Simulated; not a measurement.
N vacancy (V_N) in metastable zinc-blende GaN (start: the N site; 64-site cell, 2×2×2 shifted sampling), N-rich (Δμ(N) = 0.00 eV; only phases computed here count, gases as isolated molecules at 0 K). Method: PBE, PAW (plane waves to 420 eV). In charge state 0 (moment 1.0 μB) the formation energy is 3.50 eV. The crystal has 4.25 × 10^22 N sites per cm³.

Problem. Estimate the equilibrium concentration of neutral vacancies (charge state 0 only) at 1100 K in the dilute limit, leaving out vibrational entropy and degeneracy.

Solution. kT = 0.0948 eV; c = N exp(−E_f / kT) = 4.25 × 10^22 × exp(−36.9) ≈ 4 × 10^6 cm^-3. An error of 0.2 eV in E_f moves this by a factor of 8. Positively charged vacancies come on top and can far outnumber the neutral ones, depending on the Fermi level.
